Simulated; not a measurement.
Start of a relaxation of (AlAs)7/(MgS)7 wurtzite (11-20) superlattice on AlAs (AlAs and MgS held in this type, which need not be the stable form):

```yaml
crystal:
  lattice:
    - [6.99971, 0.00000, 0.00000]
    - [0.00000, 6.64291, 0.00000]
    - [0.00000, 0.00000, 28.14091]
  atoms:
    - { symbol: Al, position: [0.00000, 0.00000, 0.00000] }
    - { symbol: As, position: [0.00000, 0.37600, 0.00000] }
    - { symbol: Al, position: [0.66667, 0.50000, 0.00000] }
    - { symbol: As, position: [0.66667, 0.87600, 0.00000] }
    - { symbol: Al, position: [0.50000, 0.00000, 0.07182] }
    - { symbol: As, position: [0.50000, 0.37600, 0.07182] }
    - { symbol: Al, position: [0.16667, 0.50000, 0.07182] }
    - { symbol: As, position: [0.16667, 0.87600, 0.07182] }
    - { symbol: Al, position: [0.00000, 0.00000, 0.14364] }
    - { symbol: As, position: [0.00000, 0.37600, 0.14364] }
    - { symbol: Al, position: [0.66667, 0.50000, 0.14364] }
    - { symbol: As, position: [0.66667, 0.87600, 0.14364] }
    - { symbol: Al, position: [0.50000, 0.00000, 0.21546] }
    - { symbol: As, position: [0.50000, 0.37600, 0.21546] }
    - { symbol: Al, position: [0.16667, 0.50000, 0.21546] }
    - { symbol: As, position: [0.16667, 0.87600, 0.21546] }
    - { symbol: Al, position: [0.00000, 0.00000, 0.28727] }
    - { symbol: As, position: [0.00000, 0.37600, 0.28727] }
    - { symbol: Al, position: [0.66667, 0.50000, 0.28727] }
    - { symbol: As, position: [0.66667, 0.87600, 0.28727] }
    - { symbol: Al, position: [0.50000, 0.00000, 0.35909] }
    - { symbol: As, position: [0.50000, 0.37600, 0.35909] }
    - { symbol: Al, position: [0.16667, 0.50000, 0.35909] }
    - { symbol: As, position: [0.16667, 0.87600, 0.35909] }
    - { symbol: Al, position: [0.00000, 0.00000, 0.43091] }
    - { symbol: As, position: [0.00000, 0.37600, 0.43091] }
    - { symbol: Al, position: [0.66667, 0.50000, 0.43091] }
    - { symbol: As, position: [0.66667, 0.87600, 0.43091] }
    - { symbol: Mg, position: [0.50000, 0.00000, 0.50234] }
    - { symbol: S, position: [0.50000, 0.37600, 0.50234] }
    - { symbol: Mg, position: [0.16667, 0.50000, 0.50234] }
    - { symbol: S, position: [0.16667, 0.87600, 0.50234] }
    - { symbol: Mg, position: [0.00000, 0.00000, 0.57338] }
    - { symbol: S, position: [0.00000, 0.37600, 0.57338] }
    - { symbol: Mg, position: [0.66667, 0.50000, 0.57338] }
    - { symbol: S, position: [0.66667, 0.87600, 0.57338] }
    - { symbol: Mg, position: [0.50000, 0.00000, 0.64442] }
    - { symbol: S, position: [0.50000, 0.37600, 0.64442] }
    - { symbol: Mg, position: [0.16667, 0.50000, 0.64442] }
    - { symbol: S, position: [0.16667, 0.87600, 0.64442] }
    - { symbol: Mg, position: [0.00000, 0.00000, 0.71546] }
    - { symbol: S, position: [0.00000, 0.37600, 0.71546] }
    - { symbol: Mg, position: [0.66667, 0.50000, 0.71546] }
    - { symbol: S, position: [0.66667, 0.87600, 0.71546] }
    - { symbol: Mg, position: [0.50000, 0.00000, 0.78649] }
    - { symbol: S, position: [0.50000, 0.37600, 0.78649] }
    - { symbol: Mg, position: [0.16667, 0.50000, 0.78649] }
    - { symbol: S, position: [0.16667, 0.87600, 0.78649] }
    - { symbol: Mg, position: [0.00000, 0.00000, 0.85753] }
    - { symbol: S, position: [0.00000, 0.37600, 0.85753] }
    - { symbol: Mg, position: [0.66667, 0.50000, 0.85753] }
    - { symbol: S, position: [0.66667, 0.87600, 0.85753] }
    - { symbol: Mg, position: [0.50000, 0.00000, 0.92857] }
    - { symbol: S, position: [0.50000, 0.37600, 0.92857] }
    - { symbol: Mg, position: [0.16667, 0.50000, 0.92857] }
    - { symbol: S, position: [0.16667, 0.87600, 0.92857] }
```

Computed with PBE (plane waves to 420 eV, PAW). No spin–orbit coupling. Its k-point mesh 4×4×1, Fermi–Dirac width 0.01 eV.

Held fixed: cell quantities a, b, angles; free forces relaxed under 0.02 eV/Å.

### Question
What does it relax into, and how much energy is released?

### Answer
The energy falls by 0.444 eV, and the end has space group Pmc2_1, which the start had and the run cannot lower.

```yaml
crystal:
  lattice:
    - [6.99971, 0.00000, 0.00000]
    - [0.00000, 6.64291, 0.00000]
    - [0.00000, 0.00000, 28.19864]
  atoms:
    - { symbol: Al, position: [0.99968, 0.98746, 0.00191] }
    - { symbol: As, position: [0.99466, 0.35772, 0.00081] }
    - { symbol: Al, position: [0.66698, 0.48746, 0.00191] }
    - { symbol: As, position: [0.67200, 0.85772, 0.00081] }
    - { symbol: Al, position: [0.50728, 0.97998, 0.07231] }
    - { symbol: As, position: [0.49355, 0.35506, 0.07165] }
    - { symbol: Al, position: [0.15939, 0.47998, 0.07231] }
    - { symbol: As, position: [0.17312, 0.85506, 0.07165] }
    - { symbol: Al, position: [0.00295, 0.98122, 0.14341] }
    - { symbol: As, position: [0.99695, 0.35571, 0.14425] }
    - { symbol: Al, position: [0.66371, 0.48122, 0.14341] }
    - { symbol: As, position: [0.66971, 0.85571, 0.14425] }
    - { symbol: Al, position: [0.50198, 0.98170, 0.21546] }
    - { symbol: As, position: [0.49786, 0.35617, 0.21546] }
    - { symbol: Al, position: [0.16469, 0.48170, 0.21546] }
    - { symbol: As, position: [0.16881, 0.85617, 0.21546] }
    - { symbol: Al, position: [0.00295, 0.98122, 0.28750] }
    - { symbol: As, position: [0.99695, 0.35571, 0.28666] }
    - { symbol: Al, position: [0.66371, 0.48122, 0.28750] }
    - { symbol: As, position: [0.66971, 0.85571, 0.28666] }
    - { symbol: Al, position: [0.50728, 0.97998, 0.35860] }
    - { symbol: As, position: [0.49355, 0.35506, 0.35926] }
    - { symbol: Al, position: [0.15939, 0.47998, 0.35860] }
    - { symbol: As, position: [0.17312, 0.85506, 0.35926] }
    - { symbol: Al, position: [0.99968, 0.98746, 0.42900] }
    - { symbol: As, position: [0.99466, 0.35772, 0.43010] }
    - { symbol: Al, position: [0.66698, 0.48746, 0.42900] }
    - { symbol: As, position: [0.67200, 0.85772, 0.43010] }
    - { symbol: Mg, position: [0.49540, 0.01406, 0.50127] }
    - { symbol: S, position: [0.50957, 0.39130, 0.50002] }
    - { symbol: Mg, position: [0.17127, 0.51406, 0.50127] }
    - { symbol: S, position: [0.15710, 0.89130, 0.50002] }
    - { symbol: Mg, position: [0.99250, 0.02103, 0.57236] }
    - { symbol: S, position: [0.00544, 0.39473, 0.57365] }
    - { symbol: Mg, position: [0.67417, 0.52103, 0.57236] }
    - { symbol: S, position: [0.66123, 0.89473, 0.57365] }
    - { symbol: Mg, position: [0.49669, 0.02108, 0.64462] }
    - { symbol: S, position: [0.50266, 0.39611, 0.64359] }
    - { symbol: Mg, position: [0.16998, 0.52108, 0.64462] }
    - { symbol: S, position: [0.16400, 0.89611, 0.64359] }
    - { symbol: Mg, position: [0.99821, 0.01999, 0.71546] }
    - { symbol: S, position: [0.00132, 0.39522, 0.71546] }
    - { symbol: Mg, position: [0.66846, 0.51999, 0.71546] }
    - { symbol: S, position: [0.66535, 0.89522, 0.71546] }
    - { symbol: Mg, position: [0.49669, 0.02108, 0.78629] }
    - { symbol: S, position: [0.50266, 0.39611, 0.78732] }
    - { symbol: Mg, position: [0.16998, 0.52108, 0.78629] }
    - { symbol: S, position: [0.16400, 0.89611, 0.78732] }
    - { symbol: Mg, position: [0.99250, 0.02103, 0.85855] }
    - { symbol: S, position: [0.00544, 0.39473, 0.85726] }
    - { symbol: Mg, position: [0.67417, 0.52103, 0.85855] }
    - { symbol: S, position: [0.66123, 0.89473, 0.85726] }
    - { symbol: Mg, position: [0.49540, 0.01406, 0.92964] }
    - { symbol: S, position: [0.50957, 0.39130, 0.93089] }
    - { symbol: Mg, position: [0.17127, 0.51406, 0.92964] }
    - { symbol: S, position: [0.15710, 0.89130, 0.93089] }
```
